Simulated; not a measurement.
Start of a relaxation of (Hf,Ta)O(O,N) alloy cell Hf3TaNO7 (baddeleyite start), prepared with a machine-learned potential:

```yaml
crystal:
  lattice:
    - [4.24169, 0.00445, 5.24178]
    - [-5.12450, 5.17144, 0.00424]
    - [-5.13152, -5.17839, 0.00112]
  atoms:
    - { symbol: Hf, position: [0.70808, 0.94195, 0.48559] }
    - { symbol: Ta, position: [0.71167, 0.43063, 0.99002] }
    - { symbol: Hf, position: [0.29244, 0.55286, 0.01183] }
    - { symbol: Hf, position: [0.29392, 0.05247, 0.52105] }
    - { symbol: Hf, position: [0.79935, 0.01768, 0.05396] }
    - { symbol: Ta, position: [0.78681, 0.50865, 0.55610] }
    - { symbol: Hf, position: [0.20588, 0.48569, 0.44011] }
    - { symbol: Hf, position: [0.21206, 0.98803, 0.94659] }
    - { symbol: O, position: [0.98015, 0.13546, 0.40040] }
    - { symbol: O, position: [0.95603, 0.63084, 0.87465] }
    - { symbol: N, position: [0.01918, 0.37926, 0.11092] }
    - { symbol: O, position: [0.01340, 0.84927, 0.60143] }
    - { symbol: O, position: [0.53380, 0.60209, 0.37185] }
    - { symbol: N, position: [0.52420, 0.11607, 0.86689] }
    - { symbol: O, position: [0.47322, 0.88313, 0.13748] }
    - { symbol: O, position: [0.48407, 0.39752, 0.63655] }
    - { symbol: O, position: [0.35045, 0.80437, 0.47360] }
    - { symbol: O, position: [0.35475, 0.30911, 0.97841] }
    - { symbol: O, position: [0.65597, 0.69186, 0.02225] }
    - { symbol: O, position: [0.65688, 0.20522, 0.52158] }
    - { symbol: O, position: [0.13580, 0.52545, 0.69001] }
    - { symbol: O, position: [0.16257, 0.03316, 0.19885] }
    - { symbol: O, position: [0.85520, 0.98218, 0.80254] }
    - { symbol: O, position: [0.83414, 0.47705, 0.30736] }
```

All values below come from PBE (plane waves to 420 eV, PAW). No spin–orbit coupling; the runs are not spin-polarised. Its k-point mesh 4×4×4, Fermi–Dirac width 0.01 eV.

Held fixed: nothing of the cell; free forces relaxed under 0.03 eV/Å.

Question: What does it relax into, and how much energy is released?

Answer: The energy falls by 0.048 eV, and the end has space group P1.

```yaml
crystal:
  lattice:
    - [4.23381, 0.01702, 5.24366]
    - [-5.12017, 5.16271, 0.02084]
    - [-5.14412, -5.18643, 0.00662]
  atoms:
    - { symbol: Hf, position: [0.71099, 0.94059, 0.48704] }
    - { symbol: Ta, position: [0.71139, 0.43171, 0.98981] }
    - { symbol: Hf, position: [0.28896, 0.55248, 0.01109] }
    - { symbol: Hf, position: [0.29177, 0.05232, 0.52026] }
    - { symbol: Hf, position: [0.79486, 0.01858, 0.05285] }
    - { symbol: Ta, position: [0.78562, 0.50579, 0.55593] }
    - { symbol: Hf, position: [0.20472, 0.48561, 0.43897] }
    - { symbol: Hf, position: [0.21426, 0.99040, 0.94662] }
    - { symbol: O, position: [0.98175, 0.13617, 0.40212] }
    - { symbol: O, position: [0.95721, 0.63001, 0.87633] }
    - { symbol: N, position: [0.01712, 0.37781, 0.10985] }
    - { symbol: O, position: [0.01287, 0.84837, 0.60131] }
    - { symbol: O, position: [0.53265, 0.60111, 0.37076] }
    - { symbol: N, position: [0.52189, 0.11599, 0.86535] }
    - { symbol: O, position: [0.47504, 0.88461, 0.13886] }
    - { symbol: O, position: [0.48773, 0.39972, 0.63731] }
    - { symbol: O, position: [0.35428, 0.80585, 0.47897] }
    - { symbol: O, position: [0.35952, 0.31174, 0.98538] }
    - { symbol: O, position: [0.65444, 0.68844, 0.01566] }
    - { symbol: O, position: [0.65521, 0.20404, 0.51731] }
    - { symbol: O, position: [0.13293, 0.52010, 0.68866] }
    - { symbol: O, position: [0.16055, 0.02952, 0.19863] }
    - { symbol: O, position: [0.85825, 0.98842, 0.80370] }
    - { symbol: O, position: [0.83600, 0.48064, 0.30724] }
```
